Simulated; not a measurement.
**Response to strain in SiO2**

Consider SiO2 in the rutile structure (space group P4_2/mnm, No. 136; a = 4.1852 Å, c = 2.6688 Å).

Strains are applied to the cell and any free atomic positions relax.

Computed with r2SCAN (PAW, without spin-orbit coupling).

```
isotropic strain (%)  band gap (eV)
--------------------  -------------
-5.64                          8.32
-4.07                             ?
0                              6.51
0.94                           6.04
```

Task: Fit E_g = E₀ + Dε (ε in %) to the rows shown and predict the withheld row.

Result: Least squares on the printed values gives E₀ = 6.43 eV, D = -338 meV per % of strain (largest residual 0.08 eV); this predicts 7.80 eV, and the run gives 8.18 eV, 0.38 higher.

Whether these cells are dynamically stable was not tested.
